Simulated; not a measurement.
Start of a relaxation of an H-capped Sn nanowire along [112], 10 atoms a period besides the caps:

```
CELL_PARAMETERS angstrom
     20.00000     0.00000     0.00000
      0.00000    20.00000     0.00000
      0.00000     0.00000     8.14455
ATOMIC_POSITIONS crystal
  Sn 0.35735 0.50000 0.50000
  Sn 0.41806 0.38848 0.66667
  Sn 0.44841 0.42565 0.00000
  Sn 0.44841 0.61152 0.50000
  Sn 0.47877 0.64870 0.83333
  Sn 0.53947 0.35130 0.50000
  Sn 0.53947 0.53717 0.00000
  Sn 0.56982 0.57435 0.33333
  Sn 0.63053 0.46283 0.50000
  Sn 0.66088 0.50000 0.83333
  H  0.28441 0.52233 0.60013
  H  0.33912 0.47767 0.29974
  H  0.36335 0.32147 0.66667
  H  0.37547 0.44799 0.10013
  H  0.48488 0.35865 0.10013
  H  0.41194 0.67853 0.39987
  H  0.53347 0.71570 0.83333
  H  0.40582 0.67103 0.93347
  H  0.57594 0.28430 0.60013
  H  0.52124 0.32897 0.29974
  H  0.62453 0.64135 0.33333
  H  0.70347 0.44049 0.39987
  H  0.71559 0.56700 0.83333
  H  0.69735 0.43300 0.93347
```

Computed with PBE (plane waves to 420 eV, PAW). Mesh 1×1×4. No spin polarisation. Periodic along z alone, with about 11 Å of vacuum beside it. An idealised model, cut from the bulk lattice. Values not marked SOC lack spin–orbit coupling. Fermi–Dirac width 0.02 eV. Atoms and the period are free.

Q: What does it relax into, and how much energy is released?

A: The free energy falls by 0.188 eV a period.

```
CELL_PARAMETERS angstrom
     20.00000     0.00000     0.00000
      0.00000    20.00000     0.00000
      0.00000     0.00000     8.24416
ATOMIC_POSITIONS crystal
  Sn 0.35726 0.50274 0.51510
  Sn 0.41914 0.38982 0.65481
  Sn 0.44851 0.42578 0.97779
  Sn 0.45017 0.60887 0.50021
  Sn 0.48225 0.64494 0.82393
  Sn 0.54216 0.35176 0.51509
  Sn 0.53801 0.53538 0.99518
  Sn 0.56569 0.56928 0.32503
  Sn 0.62757 0.46400 0.50021
  Sn 0.65651 0.50265 0.82393
  H  0.29110 0.52543 0.63899
  H  0.32441 0.48477 0.32615
  H  0.36423 0.32257 0.65645
  H  0.37594 0.44656 0.08074
  H  0.48338 0.35883 0.08074
  H  0.41334 0.67693 0.40429
  H  0.53813 0.71109 0.82499
  H  0.41034 0.67301 0.91941
  H  0.57762 0.29147 0.63898
  H  0.53112 0.31598 0.32615
  H  0.62072 0.63668 0.32317
  H  0.70162 0.44152 0.40428
  H  0.71015 0.57062 0.82499
  H  0.69839 0.43781 0.91941
```
